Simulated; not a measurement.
## Lu, pressure series

Consider Lu in the hcp (Mg type) structure (space group P6_3/mmc, No. 194; a = 3.504 Å, c = 5.452 Å).

Cell and atoms are relaxed at each pressure.

Calculations: plane-wave PAW DFT at the r2SCAN level (unnamed code 500 eV), without spin-orbit coupling, earlier PAW set.

Notes on the quantities. enthalpy: H = E + PV relative to the base's energy.

```
variant               density       enthalpy  c/a ratio
----------------  -----------  -------------  ---------
base              10.02 g/cm³              –      1.556
pressure −2 GPa    9.56 g/cm³  -0.37 eV/atom      1.561
pressure −1 GPa    9.80 g/cm³  -0.18 eV/atom      1.558
pressure 0.3 GPa  10.09 g/cm³  +0.05 eV/atom      1.555
pressure 0.7 GPa  10.17 g/cm³  +0.13 eV/atom      1.554
pressure 1.5 GPa  10.33 g/cm³  +0.27 eV/atom      1.553
pressure 3 GPa    10.62 g/cm³  +0.53 eV/atom      1.550
pressure 5 GPa    10.98 g/cm³  +0.86 eV/atom      1.547
pressure 7.5 GPa  11.40 g/cm³  +1.27 eV/atom      1.544
pressure 10 GPa   11.79 g/cm³  +1.66 eV/atom      1.542
```

Load acts through the strain it causes; cell and atoms are relaxed under it. Stability against distortions was not tested. No other phases were tried under pressure.
